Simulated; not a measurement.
Start of a relaxation of cubic SrTiO3 (0 0 1) on zinc-blende GaP (0 0 1) (film strained to the substrate, started from cuts of the bulks and a machine-learned relaxation; slabs Ga5P6 and Sr3Ti3O9, which can lie off the formulas), prepared with a machine-learned potential:

```xyz
26
Lattice="3.8942 0.0000 -0.0173 0.0000 3.8942 -0.0025 -1.0994 -0.6671 28.4806" Properties=species:S:1:pos:R:3 pbc="T T T"
Ga    -0.0558     0.0270     5.5509
Ga     1.8562     1.9728     2.7622
Ga    -0.0464     0.0511    11.0501
Ga     1.9020     1.9738     8.2829
Ga     1.8954     2.0817    13.8577
P     -0.1037     1.9736     4.2171
P      1.4822     0.0262     1.4533
P     -0.0413     1.9927     9.6599
P      1.8967     0.0255     6.9215
P     -0.0413     1.8184    15.1631
P      1.9047     0.1038    12.3815
Sr     1.8319     2.5435    19.2725
Ti    -0.1943     0.5553    17.1436
O      1.8986     0.4722    17.2771
O      0.0164     2.5437    16.6554
O     -0.0456     0.6726    19.0204
Sr     1.8937     2.5683    23.3317
Ti    -0.0821     0.6190    21.2680
O      1.8667     0.6310    21.0867
O     -0.0922     2.5840    21.0656
O     -0.0700     0.6377    23.1017
Sr     2.0874     2.4772    27.4925
Ti    -0.0093     0.6040    25.3630
O      1.8906     0.6429    25.1345
O     -0.0728     2.5820    25.1435
O     -0.0623     0.6544    27.1808
```

Calculation: PBE (plane waves to 420 eV, PAW). Scalar-relativistic, without spin–orbit coupling; the runs are not spin-polarised. Its k-point mesh 6×6×1, Fermi–Dirac width 0.05 eV.

Held fixed: cell quantities a, b, gamma; free forces relaxed under 0.04 eV/Å.

Question: What does it relax into, and how much energy is released?

Answer: The energy falls by 0.570 eV, and the end has space group P1.

```xyz
26
Lattice="3.8938 -0.0004 -0.0605 -0.0007 3.8935 -0.0756 -1.4144 -1.2015 28.7152" Properties=species:S:1:pos:R:3 pbc="T T T"
Ga    -0.3686    -0.2266     5.6678
Ga     1.5326     1.6615     2.8259
Ga    -0.2844    -0.1146    11.1696
Ga     1.6214     1.7782     8.3512
Ga     1.7330     1.9453    13.8704
P     -0.3908     1.6933     4.2739
P      1.5167    -0.3119     1.5191
P     -0.3040     1.8060     9.7611
P      1.6002    -0.1955     7.0213
P     -0.1970     1.4430    15.1517
P      1.6842    -0.0492    12.5212
Sr     1.6722     2.1318    19.3561
Ti    -0.3978     0.1321    17.3001
O      1.7137     0.1495    17.2717
O     -0.2236     2.1167    16.7264
O     -0.2065     0.2061    19.1418
Sr     1.7682     2.2310    23.4088
Ti    -0.2229     0.2387    21.4074
O      1.7354     0.2347    21.1846
O     -0.2176     2.1849    21.1386
O     -0.1837     0.2804    23.2252
Sr     1.8923     2.3102    27.4393
Ti    -0.1305     0.3248    25.5132
O      1.7922     0.3208    25.2732
O     -0.1606     2.2678    25.2516
O     -0.1381     0.3615    27.3131
```
